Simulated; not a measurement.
```xyz
40
Lattice="4.3832 0.0000 0.0000 0.0000 7.1544 0.0000 0.0000 0.0000 35.0965" Properties=species:S:1:pos:R:3 pbc="T T T"
Zn     0.0000     0.0208    -0.0377
Se     0.0000     2.6068     0.1064
Zn     2.1916     3.5479     1.1068
Se     2.1916     6.1913     0.9492
Zn     2.1916    -0.0316     3.2599
Se     2.1916     2.6154     3.4113
Zn     0.0000     3.5503     4.4228
Se     0.0000     6.1961     4.2827
Zn     0.0000    -0.0226     6.5901
Se     0.0000     2.6225     6.7302
Zn     2.1916     3.5557     7.7446
Se     2.1916     6.2011     7.6075
Zn     2.1916    -0.0215     9.9150
Se     2.1916     2.6239    10.0521
Zn     0.0000     3.5547    11.0694
Se     0.0000     6.1997    10.9294
Zn     0.0000    -0.0269    13.2367
Se     0.0000     2.6189    13.3768
Zn     2.1916     3.5456    14.3996
Se     2.1916     6.1927    14.2483
Zn     2.1916    -0.0293    16.5527
Se     2.1916     2.6141    16.7104
Zn     0.0000     3.5980    17.6973
Se     0.0000     6.1840    17.5532
Cd     0.0000     0.0437    20.0401
Se     0.0000     2.7584    20.0338
Cd     2.1916     3.6527    21.3007
Se     2.1916     6.3423    21.3309
Cd     2.1916     0.0733    23.8610
Se     2.1916     2.7622    23.8338
Cd     0.0000     3.6489    25.1011
Se     0.0000     6.3376    25.1234
Cd     0.0000     0.0717    27.6550
Se     0.0000     2.7604    27.6327
Cd     2.1916     3.6505    28.8951
Se     2.1916     6.3394    28.9224
Cd     2.1916     0.0755    31.4554
Se     2.1916     2.7651    31.4252
Cd     0.0000     3.6209    32.7160
Se     0.0000     6.3356    32.7223
```

The numbers are results of PBE (plane waves to 420 eV, PAW), not measurements. Scalar-relativistic, without spin–orbit coupling; PBE gaps are too small against experiment. Its k-point mesh 6×4×1, Fermi–Dirac width 0.01 eV.

Q: This cell holds two materials in layers. Name them, and give its gap and valence band offset.

A: A (10-10) superlattice of 6 layers of ZnSe and 4 of CdSe (both in the wurtzite type), in-plane lattice that of CdSe; the cell holds Zn12Se20Cd8 (ZnSe held in this type, which need not be the stable form). The offset is the valence band edge of CdSe less that of the strained ZnSe.
- strain of bulk ZnSe held on this lattice, in plane and along the normal: +8.29 and +7.64 %, then -5.21 %
- PBE gap of the superlattice over the mesh and listed points off it: 0.48 eV
- valence offset, CdSe less ZnSe (PBE): -0.17 eV
